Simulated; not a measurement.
**How the band gap of HfO2 (P4₂/nmc, No. 137; high-temperature phase) moves with the method**

No measured value is used here.

```csv
level (code),value (eV),cell (Å³/atom)
LDA,4.48,10.64
PBE,4.67,11.40
PBE+SOC,…,10.95
PBEsol,4.57,10.95
PBEsol+SOC,4.57 (indirect),10.95
PBE-D3(BJ),4.67,11.18
PBE-D4,4.68,11.21
r²SCAN+SOC,5.23 (indirect),10.95
r²SCAN-D4,5.27,11.03
r²SCAN+rVV10,5.22,10.99
HSE06,6.37,11.09
HSE06+SOC,…,10.95
```

Question: Some entries are withheld; supply them.

Answer: 
- PBE+SOC, value (eV): 4.70 (indirect)
- HSE06+SOC, value (eV): 6.35 (indirect)

Computed values are for a static lattice. Levels without +SOC have no spin–orbit coupling; where heavier elements are present it shifts gaps, mostly down, and can invert bands.  LDA, PBE, PBEsol, PBE-D3(BJ), PBE-D4, r²SCAN-D4, r²SCAN+rVV10, HSE06: the gap is read on the k mesh or supercell of the run alone and can be too large. LDA, PBE, PBEsol, PBE-D3(BJ), PBE-D4, r²SCAN-D4, r²SCAN+rVV10: the relaxation could not lower the start's symmetry, so the cell can be a saddle point above a distorted one. Values are at the level's own relaxed cell; PBE+SOC at the PBEsol cell; PBEsol+SOC at the PBEsol cell; r²SCAN+SOC at the PBEsol cell; HSE06 at the r²SCAN cell; HSE06+SOC at the PBEsol cell. Cutoffs and k meshes differ between the levels. The program's density-functional and Hartree–Fock values are scalar-relativistic unless marked +SOC, with PAW data made under PBE.
